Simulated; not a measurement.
The structure below was relaxed with the program, r2SCAN, PAW, cutoff 500 eV, no spin-orbit coupling.

Space group Cmmm (No. 65); a = 5.647 Å, b = 7.926 Å, c = 2.850 Å, α = β = γ = 90.00°

```json
[
 {"atom": "Ag", "site": "4e", "symmetry": "..2/m", "x": "0.2500", "y": "0.2500", "z": "0.0000"},
 {"atom": "Cu", "site": "2c", "symmetry": "mmm", "x": "0.0000", "y": "0.5000", "z": "0.5000"},
 {"atom": "Ag", "site": "2d", "symmetry": "mmm", "x": "0.5000", "y": "0.5000", "z": "0.5000"}
]
```

Write out a cell with all atoms.


```
CuAg3
1.0
    5.64705     0.00000     0.00000
    0.00000     7.92647     0.00000
    0.00000     0.00000     2.84952
Ag Cu
6 2
Direct
  0.25000   0.25000   0.00000
  0.00000   0.00000   0.50000
  0.25000   0.75000   0.00000
  0.75000   0.75000   0.00000
  0.50000   0.50000   0.50000
  0.75000   0.25000   0.00000
  0.50000   0.00000   0.50000
  0.00000   0.50000   0.50000
```
This is the conventional cell.

Each cell is one ordered arrangement of few atoms, which overstates ordering effects compared with a random alloy. Whether these cells are dynamically stable was not tested. All final runs are without spin polarisation. The cell was made from Ag by this change: x(Cu) = 0.25, 4 atoms, Cmmm.
